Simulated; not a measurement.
diamond-type Ge, (001) cell, strained to Si (held in plane at the lattice of Si): strain -5.03 and -5.03 % in plane, +3.50 % along the normal after relaxing.

```
CELL_PARAMETERS angstrom
      3.86904     0.00000     0.00000
      0.00000     3.86904     0.00000
      0.00000     0.00000     5.96294
ATOMIC_POSITIONS crystal
  Ge 0.00000 0.00000 0.00000
  Ge 0.50000 0.00000 0.25000
  Ge 0.50000 0.50000 0.50000
  Ge 0.00000 0.50000 0.75000
```

Methods: PBE (plane waves to 420 eV, PAW); r2SCAN (plane waves to 500 eV, PAW); PBE with spin-orbit coupling (plane waves to 420 eV, PAW); HSE06 (plane waves to 420 eV, PAW); HSE06 with spin-orbit coupling (plane waves to 420 eV, PAW). Geometries and values that name no level are of the first. Values not marked SOC have no spin–orbit coupling; PBE gaps are too small against experiment. Its k-point mesh 8×8×5, Fermi–Dirac width 0.01 eV. HSE06 ran on meshes of its own (5×5×4, 4×4×3); its edges and gaps are taken over the mesh and over extra points off it, mostly where PBE has its edges.

All levels ran on one geometry.

```csv
level,mesh,gap (eV),valence edge over the mean potential (eV),conduction edge (eV)
PBE,8×8×5,"closed, bands overlapping by 0.2",–,–
r2SCAN,8×8×5,0.09,–,–
HSE06,5×5×4,[?],[?],[?]
PBE+SOC,8×8×5,"closed, bands overlapping by 0.2",–,–
HSE06+SOC,4×4×3,[?],[?],[?]
```

### Question
Complete the blanks.

### Answer

- HSE06, gap (eV): 0.43
- HSE06, valence edge over the mean potential (eV): 4.15
- HSE06, conduction edge (eV): 4.58
- HSE06+SOC, gap (eV): 0.34
- HSE06+SOC, valence edge over the mean potential (eV): 4.25
- HSE06+SOC, conduction edge (eV): 4.60
